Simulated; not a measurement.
Base system: a 12-atom supercell of Ir in the fcc (Cu type) structure (space group Fm-3m, No. 225; a = 3.830 Å) at its relaxed geometry.

Calculations: PBEsol/PAW, no spin-orbit coupling.

For the base:

| Property | Result |
|---|---|
| Pressure | 0.0 GPa |
| Mean distance from the defect site to its nearest host atoms | 2.71 Å |

It is then changed as follows: a neutral Te on a Ir site (arrangement B), atoms relaxed at fixed cell, starting from a slightly rattled geometry.

**Question.** What happens to the pressure, mean distance from the defect site to its nearest host atoms and largest displacement of a host atom from its site in the perfect cell?

**Answer.** The pressure goes from zero to 13.2 GPa; the mean distance from the defect site to its nearest host atoms increases by 0.03 Å, from 2.71 Å to 2.74 Å; the largest displacement of a host atom from its site in the perfect cell comes out as 0.07 Å.

The cell is small, so the values are those of an ordered compound at a high defect concentration; dilute-limit values will differ. The final runs are not spin-polarised. The defect cell is not spin-polarised.
